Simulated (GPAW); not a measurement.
**Worked example: self-consistent single point of Li2S (Fm-3m, 3 atoms in the cell) in GPAW**

Method of the run: PBE, GPAW PAW datasets PBE (gpaw-data 1.0.1) (plane waves; GPAW).

Input:

```python
from ase import Atoms
from ase.units import GPa
from gpaw import GPAW, PW, FermiDirac

atoms = Atoms(['Li', 'Li', 'S'],
              cell=[[0.000000, 2.835170, 2.835170],
                    [2.835170, 0.000000, 2.835170],
                    [2.835170, 2.835170, 0.000000]],
              scaled_positions=[[0.750000, 0.750000, 0.750000],
                                [0.250000, 0.250000, 0.250000],
                                [0.000000, 0.000000, 0.000000]],
              pbc=True)

calc = GPAW(mode=PW(550),
            xc='PBE',
            kpts=(7, 7, 7),
            occupations=FermiDirac(0.02),
            nbands=-6,
            convergence={'density': 1e-05, 'energy': 1e-05, 'bands': -4},
            symmetry={'symmorphic': False, 'tolerance': 0.0005},
            maxiter=120)

atoms.calc = calc

energy = atoms.get_potential_energy()
print('Energy (eV):', round(energy, 6))
forces = atoms.get_forces()
print('Forces (eV/Ang):')
print(forces.round(5))
stress = atoms.get_stress()
print('Stress (GPa, Voigt):', (stress / GPa).round(4))
```

The program printed (abridged):

```
Input parameters:
  convergence: {bands: -4,
                density: 1e-05,
                energy: 1e-05}
  kpts: [7 7 7]
  maxiter: 120
  mode: {ecut: 550.0,
         name: pw}
  nbands: -6
  occupations: {fixmagmom: False,
                name: fermi-dirac,
                width: 0.02}
  symmetry: {symmorphic: False,
             tolerance: 0.0005}
  xc: PBE

species:
  Li:
    name: Lithium
    Z: 3.0
    valence: 1
    core: 2
    charge: 0.0
    file: Li.PBE.gz

    # Using partial waves for Li as LCAO basis

  S:
    name: Sulfur
    Z: 16.0
    valence: 6
    core: 10
    charge: 0.0
    file: S.PBE.gz

    # Using partial waves for S as LCAO basis

Reference energy: -11263.195538  # eV

Spin-paired calculation

Convergence criteria:
 Maximum [total energy] change in last 3 cyles: 1e-05 eV / valence electron
 Maximum integral of absolute [dens]ity change: 1e-05 electrons / valence electron
 Maximum integral of absolute [eigenst]ate change: 4e-08 eV^2 / valence electron
 Maximum number of scf [iter]ations: 120

Symmetries present (total): 48
Symmetries with fractional translations: 0
343 k-points: 7 x 7 x 7 Monkhorst-Pack grid
20 k-points in the irreducible part of the Brillouin zone
       k-points in crystal coordinates                weights
   0:     0.00000000    0.00000000    0.00000000          1/343
   1:     0.14285714    0.14285714    0.00000000          6/343
   2:     0.14285714    0.14285714    0.14285714          8/343
   [... 7 lines left out ...]
          ...
  19:     0.42857143    0.42857143    0.42857143          8/343

Wave functions: Plane wave expansion
  Cutoff energy: 550.000 eV
  Number of coefficients (min, max): 1323, 1363
  Pulay-stress correction: 0.000000 eV/Ang^3 (de/decut=0.000000)

Occupation numbers: Fermi-Dirac:
  width: 0.0200  # eV

Eigensolver

Densities:
  Coarse grid: 24*24*24 grid
  Fine grid: 48*48*48 grid
  Total Charge: 0.000000

Density mixing:
  Method: separate
  Backend: pulay
  Linear mixing parameter: 0.05
  old densities: 5
  Damping of long wavelength oscillations: 50

Hamiltonian:
  XC and Coulomb potentials evaluated on a 48*48*48 grid
  External potential:
    NoExternalPotential

XC parameters: PBE with 2 nearest neighbor stencil

Number of atoms: 3
Number of atomic orbitals: 12
Number of bands in calculation: 10
Number of valence electrons: 8
Bands to converge: 6

Density initialized from atomic densities
  10 bands from LCAO basis set

Atomic positions and initial magnetic moments

Positions:
   0 Li     4.252755    4.252755    4.252755    ( 0.0000,  0.0000,  0.0000)
   1 Li     1.417585    1.417585    1.417585    ( 0.0000,  0.0000,  0.0000)
   2 S      0.000000    0.000000    0.000000    ( 0.0000,  0.0000,  0.0000)

Unit cell:
           periodic     x           y           z      points  spacing
  1. axis:    yes    0.000000    2.835170    2.835170    24     0.1364
  2. axis:    yes    2.835170    0.000000    2.835170    24     0.1364
  3. axis:    yes    2.835170    2.835170    0.000000    24     0.1364

  Lengths:   4.009536   4.009536   4.009536
  Angles:   60.000000  60.000000  60.000000

Effective grid spacing dv^(1/3) = 0.1488

     iter     time        total  log10-change:
                         energy   eigst   dens
iter:   1 --:--:--   -12.025051   +0.64
iter:   2 --:--:--   -12.006030   -0.68  -0.95
iter:   3 --:--:--   -11.922379   -1.73  -0.98
iter:   4 --:--:--   -11.924097   -2.76  -1.33
iter:   5 --:--:--   -11.932322   -2.24  -1.39
iter:   6 --:--:--   -11.930829   -3.64  -2.10
iter:   7 --:--:--   -11.931000   -4.33  -2.68
iter:   8 --:--:--   -11.930891   -4.45  -2.53
iter:   9 --:--:--   -11.930888   -6.17  -3.50
iter:  10 --:--:--   -11.930888c  -7.63c -3.98
iter:  11 --:--:--   -11.930889c  -6.91  -4.00
iter:  12 --:--:--   -11.930889c  -7.70c -4.01
iter:  13 --:--:--   -11.930889c  -9.34c -5.34c

Converged after 13 iterations.

Dipole moment: (-0.000000, 0.000000, -0.000000) |e|*Ang

Energy contributions relative to reference atoms: (reference = -11263.195538)

Kinetic:        +14.058124
Potential:      -13.614487
External:        +0.000000
XC:             -12.428359
Entropy (-ST):   -0.000000
Local:           +0.053834
SIC:             +0.000000
--------------------------
Free energy:    -11.930889
Extrapolated:   -11.930889

Showing only first 2 kpts
 Kpt  Band  Eigenvalues  Occupancy
  0     2      1.55511    2.00000
  0     3      1.55511    2.00000
  0     4      5.88453    0.00000
  0     5      7.78059    0.00000

  1     2      1.20585    2.00000
  1     3      1.20585    2.00000
  1     4      6.52435    0.00000
  1     5      7.94088    0.00000

Fermi level: 2.85127

Gap: 3.523 eV
Transition (v -> c):
  (s=0, k=0, n=3, [0.00, 0.00, 0.00]) -> (s=0, k=16, n=4, [0.43, 0.43, 0.00])
Direct/indirect transitions are different
Direct gap: 4.329 eV
Transition at: (s=0, k=0, n=3, [0.00, 0.00, 0.00])
Energy (eV): -11.930889

Forces in eV/Ang:
  0 Li    0.00000   -0.00000    0.00000
  1 Li    0.00000   -0.00000    0.00000
  2 S    -0.00000    0.00000    0.00000

Stress tensor:
    -0.008548     0.000000     0.000000
     0.000000    -0.008548     0.000000
     0.000000     0.000000    -0.008548
Stress (GPa, Voigt): [-1.3696 -1.3696 -1.3696  0.      0.      0.    ]
```

The run converged in 13 iterations. GPAW prints stress with tension positive.

The starting cell comes from a database of computed structures (which also holds hypothetical and non-ambient phases and stackings), without a prior relaxation at this level. Another mesh or the band path of this cell gives a smaller gap, so this value is not converged in the mesh.
